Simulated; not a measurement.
For Ta2Si (I4/mcm, No. 140, 6 atoms in the cell; start mp-2783), PBE-D4 (PAW) gives:

```
Property                       Result
---------------------  --------------
lattice constant a            6.160 Å
lattice parameter c           5.054 Å
enthalpy of formation  -0.604 eV/atom
```

Task: What does r²SCAN+rVV10 (plane waves, PAW) give for the same quantities?

Result: 
- lattice constant a: 6.155 Å (shrinks by 0.1 %)
- lattice parameter c: 5.038 Å (drops by 0.3 %)
- formation enthalpy: -0.623 eV/atom (moves by -0.019 eV/atom)

Changes are worked out from the printed values.

Unless a cell is named, each level is at its own relaxed cell (PBE-D4 15.98, r²SCAN+rVV10 15.91 Å³/atom).

Levels without +SOC leave out spin–orbit coupling, which shifts energies and cells of such heavy elements.

Caveats: the relaxation could not lower the start's symmetry, so the cell can be a saddle point above a distorted one (PBE-D4, r²SCAN+rVV10). The program's density-functional and Hartree–Fock values are scalar-relativistic unless marked +SOC, with PAW data made under PBE.

A start named mp-… is a Materials Project structure, which need not be a measured phase.
